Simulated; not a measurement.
Base system: Ni in the hcp (Mg type) structure (space group P6_3/mmc, No. 194; ferromagnetic).

```
Ni
1.0
    2.44681     0.00000     0.00000
   -1.22341     2.11900     0.00000
    0.00000     0.00000     4.07301
Ni
2
Cartesian
  0.00000   1.41267   1.01825
  1.22341   0.70633   3.05476
```

All numbers come from r2SCAN, no SOC, earlier PAW set.

Base values:

Density: 9.23 g/cm³
Largest site moment: 0.78 μB
c/a ratio: 1.665

The change: full substitution Ni → Fe; the structure is relaxed again.

Q: What does the calculation give for the density, largest site moment and c/a ratio after the change?

A: The density falls by 1.63 g/cm³, from 9.23 g/cm³ to 7.60 g/cm³; the largest site moment rises by 2.10 μB (0.78 μB → 2.88 μB); the c/a ratio rises by 0.068, from 1.665 to 1.733.

The magnetic state is the one reached from the starting moments; the real material's order can differ, and small cells can't hold many antiferromagnetic ones. Stability against distortions was not tested. For Fe in this form, whether it has been made was not checked. This is not the structure that Fe has at room temperature and ambient pressure. This is not the structure that Ni has at room temperature and ambient pressure.
